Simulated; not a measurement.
YFe₂ (Fd-3m, No. 227; structure not from a measured cell)

All values below come from r²SCAN (PAW).

Numerical settings: plane-wave cutoff 500 eV, 14×14×14 k mesh, Fermi–Dirac smearing 0.1 eV, spin-polarised start, scalar-relativistic PAW data made under PBE.

Cell: relaxed at this level.

| Item | Value |
|---|---|
| equilibrium volume per atom | 16.66 Å³/atom |
| band gap | zero (no gap) |

Note: the magnetic order (Fe moments parallel to each other, smaller Y moments opposite) was assumed, not searched for or taken from measurement; the relaxation could not lower the start's symmetry, so the cell can be a saddle point above a distorted one.

Spin–orbit coupling is not included.

Static lattice: no zero-point or thermal effects.
